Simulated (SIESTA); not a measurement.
# Short convergence ladders for TiZn₃ (P4mm, 4 atoms in the cell)

```yaml
crystal:
  lattice:
    - [3.86919, 0.00000, 0.00000]
    - [0.00000, 3.86919, 0.00000]
    - [0.00000, 0.00000, 3.86919]
  atoms:
    - { symbol: Ti, position: [0.00000, 0.00000, 0.01292] }
    - { symbol: Zn, position: [0.00000, 0.50000, 0.50000] }
    - { symbol: Zn, position: [0.50000, 0.00000, 0.50000] }
    - { symbol: Zn, position: [0.50000, 0.50000, 0.00000] }
```

Base method: SIESTA 5.4.2 with LDA PW92, numerical atomic orbitals DZP, PseudoDojo LDA standard norm-conserving potentials (rewritten from UPF to PSML).

Base settings: XC.functional = LDA; XC.authors = PW92; potentials = PseudoDojo LDA standard; PAO.BasisSize = DZP; PAO.EnergyShift = 0.005 Ry; MeshCutoff = 350 Ry; kgrid.MonkhorstPack = 4 4 4; OccupationFunction = FD; ElectronicTemperature = 0.1 eV; MaxSCFIterations = 150.

Core times come from one kind of shared machine, to one figure; runs under 30 s give none.

**The k-point mesh**

The second cell is the first with its lattice scaled by 0.98.

Only quantities that move along the ladder and can be compared are tabulated.

```csv
kgrid.MonkhorstPack,free energy less the last step's (meV/atom),energy of the compressed cell less the first (meV/atom),pressure (GPa),largest difference of a force vector from the last step's (eV/Å),core time / last (rough)
2 2 2,-18.04,-21.80,-8.10,0.045,0.4
4 4 4,24.16,-15.85,-7.09,0.029,0.4
5 5 5,7.67,-18.52,-7.57,0.009,0.4
7 7 7,0.08,-19.02,-7.66,0.005,0.5
9 9 9,0.68,-18.98,-7.66,0.002,0.6
10 10 10,0.21,-19.08,-7.68,0.001,1
12 12 12,0.00,-19.13,-7.69,0.000,1
```

Coarsest kgrid.MonkhorstPack that holds the forces within 0.02 eV/Å of the last step, with all finer ones: 5 5 5, at about 0.4 of the last step's time; the step before is off by 0.029 eV/Å.

Coarsest kgrid.MonkhorstPack that holds the energy of the compressed cell less the first within 1 meV/atom of the last step, with all finer ones: 5 5 5, at about 0.4 of the last step's time; the step before is off by 3.3 meV/atom.

Coarsest kgrid.MonkhorstPack that holds the free energy within 1 meV/atom of the last step, with all finer ones: 7 7 7; the step before is off by 7.7 meV/atom.

The energy difference between the two cells stays within 1 meV/atom of the last step's from 5 5 5 on, the total only from 7 7 7 on: much of the error is common to both cells and cancels.

**The k-point mesh at a smearing width of 0.05 eV**

In this ladder: ElectronicTemperature = 0.05 eV.

The second cell is the first with its lattice scaled by 0.98.

Only quantities that move along the ladder and can be compared are tabulated.

```tsv
kgrid.MonkhorstPack	free energy less the last step's (meV/atom)	energy of the compressed cell less the first (meV/atom)	pressure (GPa)	largest difference of a force vector from the last step's (eV/Å)	core time / last (rough)
3 3 3	9.04	-16.94	-7.39	0.025	0.2
5 5 5	9.69	-19.15	-7.69	0.021	0.1
8 8 8	1.59	-19.34	-7.73	0.007	0.3
9 9 9	1.25	-19.57	-7.77	0.005	0.3
14 14 14	0.00	-19.70	-7.79	0.000	1
```

Coarsest kgrid.MonkhorstPack that holds the pressure within 0.2 GPa of the last step, with all finer ones: 5 5 5, at about 0.1 of the last step's time; the step before is off by 0.40 GPa.

Coarsest kgrid.MonkhorstPack that holds the energy of the compressed cell less the first within 2 meV/atom of the last step, with all finer ones: 5 5 5, at about 0.1 of the last step's time; the step before is off by 2.8 meV/atom.

Two neighbours can agree and both be off: 3 3 3 and 5 5 5 differ by 0.66 meV/atom in the free energy, yet lie 9.04 and 9.69 meV/atom from the last step.

**The width of Methfessel-Paxton smearing**

In this ladder: kgrid.MonkhorstPack = 7 7 7; OccupationFunction = MP; OccupationMPOrder = 1.

Narrow widths need finer meshes than wide ones, so the last steps can hold mesh noise.

Only quantities that move along the ladder and can be compared are tabulated; pressure and forces are left out, as mesh noise rules them at narrow widths.

| ElectronicTemperature | free energy less the last step's (meV/atom) | core time / last (rough) |
|---|---|---|
| 1 eV | -13.20 | 1 |
| 0.5 eV | -2.91 | 0.6 |
| 0.3 eV | -1.31 | 1 |
| 0.1 eV | 0.00 | 1 |

State of the free energy at the end of the ladder: still drifting one way, by 2.9 meV/atom over the last two steps, so the last step is no safe reference.

On the base run: the starting cell comes from a database of computed structures (which also holds hypothetical and non-ambient phases and stackings), without a prior relaxation at this level. Its lattice was rescaled by up to half a per cent. One atom was moved a little off its site on purpose. Spin polarisation is off. Values carry the incompleteness of an atom-centred basis. In the base run, with a pressure of about -7 GPa the cell is away from its equilibrium volume at this level. Without a gap this mesh is coarse (it stands for a supercell whose shortest vector is 15 Å).

Left out of this page: 2 runs of the series outside the window shown, repeating another row's setting, or not comparable.
